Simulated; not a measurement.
**Response to strain in Si**

Base system: Si in the diamond structure (space group Fd-3m, No. 227; a = 5.4703 Å). Axes: x, y, z lie along the cube axes.

Strains are applied to the cell and any free atomic positions relax; under biaxial strain the out-of-plane vector relaxes too.

Method: PBE (plane waves to 420 eV, PAW, scalar-relativistic without spin-orbit coupling).

Notes on the quantities. energy relative to the base: free energy F.

| biaxial strain, plane normal [001], relaxed out of plane (%) | energy relative to the base (meV/atom) |
|---|---|
| 0 | 0.0 |
| 0.5 | 0.5 |
| 1 | ? |
| 1.5 | 4.7 |
| 2 | 8.2 |
| 2.5 | 12.8 |
| 3 | 18.2 |

### Question
Fit ΔE = Aε² + Bε³ (ε in %) to the rows shown and predict the withheld row.

### Answer
Least squares on the printed values gives A = 2.14 and B = -0.037 meV/atom (largest residual 0.0 meV/atom); this predicts 2.1 meV/atom, and the run gives 2.1 meV/atom, in agreement.

No phonon test of stability was made.

The program is a code for electronic structure.
